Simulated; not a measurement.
Worked calculations on one periodic cell of amorphous La24Al24O72: La24Al24O72, 120 atoms, volume 1499.4 Å³, made by a melt-quench on the CHGNet potential and relaxed with DFT. O atoms were pushed apart under 1.9 Å during the dynamics, to hinder bonds among them. It is a model cell: composition and starting density were chosen by hand, and all elements were melted together. The numbers are results of PBE, scalar-relativistic without spin-orbit coupling (plane waves to 420 eV, PAW), not measurements. Sampling: a 2×2×2 Γ-centred mesh; Fermi-Dirac width 0.02 eV; no spin polarisation. Its volume was held where the quench left it, its shape was free, and it stands at a mean pressure of 9.3 GPa with stress components up to 9.3 GPa; the relaxation ran on the zone centre alone. Its density is the set 5.685 g/cm³. The cell is small and was quenched far faster than a real film, so it is one sample of the glass.

Q: Count formal charges (La +3, Al +3, O -2). What does the count lead one to expect at the Fermi level, and what does the calculation give?

A: 24 × (+3) + 24 × (+3) + 72 × (-2) = 0. The charges balance, so the anion-derived valence states can be full and a gap can open. On this mesh the highest filled and lowest empty level lie 3.79 eV apart, the PBE gap of this cell, with a localised state at one edge or both.

Four energies for an added electron at PBE on the zone centre alone (charged cells in a uniform background, spin-polarised): neutral at the neutral geometry -203948.280 eV; charged at the neutral geometry -203935.134 eV; charged and relaxed -203935.469 eV; neutral at the charged geometry -203947.697 eV.

Q: Find the two relaxation energies and their sum, the reorganisation energy.

A: On charging: -203935.134 − (-203935.469) = 0.335 eV. On discharging: -203947.697 − (-203948.280) = 0.583 eV. The sum is 0.918 eV. The carrier's level spreads over 10 of the 120 atoms' worth, so it counts as partly localised, most on one La atom with neighbours O 2.35 Å, O 2.35 Å, O 2.44 Å, O 2.45 Å, O 2.52 Å, O 2.60 Å, O 2.74 Å, O 3.03 Å (neutral geometry). The values are uncorrected: the image energy of a point charge in this cell, 2.84 × 14.40 / (2 × 11.4) = 1.8 eV before screening, is screened by electrons alone at the fixed geometry and by ions too after relaxing, and the carrier can be spread before it relaxes, so each term can be off by up to that value times 1/ε∞, some tenths of an eV. PBE's self-interaction favours spread-out carriers, so a hybrid can localise more.

Four energies for a hole at PBE on the zone centre alone (charged cells in a uniform background, spin-polarised): neutral at the neutral geometry -203948.280 eV; charged at the neutral geometry -203957.516 eV; charged and relaxed -203957.722 eV; neutral at the charged geometry -203947.598 eV.

Q: Find the two relaxation energies and their sum, the reorganisation energy.

A: On charging: -203957.516 − (-203957.722) = 0.206 eV. On discharging: -203947.598 − (-203948.280) = 0.682 eV. The sum is 0.888 eV. The carrier's level spreads over 4 of the 120 atoms' worth, so it counts as localised, most on one O atom with neighbours Al 1.88 Å, Al 1.90 Å, La 2.39 Å, La 3.04 Å (neutral geometry). The values are uncorrected: the image energy of a point charge in this cell, 2.84 × 14.40 / (2 × 11.4) = 1.8 eV before screening, is screened by electrons alone at the fixed geometry and by ions too after relaxing, and the carrier can be spread before it relaxes, so each term can be off by up to that value times 1/ε∞, some tenths of an eV. PBE's self-interaction favours spread-out carriers, so a hybrid can localise more.
